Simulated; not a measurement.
A15 V3Si (cubic form, which distorts at low temperature), treated with r²SCAN (PAW).

Numerical settings: plane-wave cutoff 560 eV, 12×12×12 k mesh, Fermi–Dirac smearing 0.05 eV, no spin polarisation, scalar-relativistic PAW data made under PBE.

Energies at three volumes about the minimum:

| V (Å³/atom) | E − E_lowest (meV/atom) |
|---|---|
| 12.538 | 3.41 |
| 12.794 | 0.00 |
| 13.050 | 3.13 |

### Question
Fit a parabola by hand: where is the minimum, what lattice constant follows, and what is the bulk modulus?

### Answer
Slopes: (0.00 − 3.41)/(12.794 − 12.538) = -13.320 and (3.13 − 0.00)/(13.050 − 12.794) = 12.227 meV/Å³. Curvature E″ = 2 × (12.227 − (-13.320))/(13.050 − 12.538) = 99.793 meV/Å⁶. From the middle of the first interval, the slope vanishes at V0 = 12.6660 − (-13.320)/99.793 = 12.799 Å³/atom. B = V0 E″ = 12.799 × 99.793 meV/Å³ × 0.1602 GPa per meV/Å³ = 205 GPa. With 8 atoms in the cube, a = (8 × 12.799)^(1/3) = 4.678 Å. The full Birch–Murnaghan fit to all volumes gives V0 = 12.795 Å³/atom and B0 = 205 GPa.

Measured, for comparison: bulk modulus 171 GPa (300 K, no zero-point or thermal correction, sources range from 171 to 176; as tabulated in Lu and Klein (1997), arXiv:cond-mat/9704251); lattice constant a 4.724 Å (temperature not stated, no zero-point or thermal correction; as tabulated in Zeng et al. (2023), arXiv:2309.11055). Computed less measured: bulk modulus +20 % (+16 % to +20 % over the range).

Note: symmetry holds this phase in the static calculation, where it need not be a minimum.

The program is a quantum-chemistry and plane-wave code.
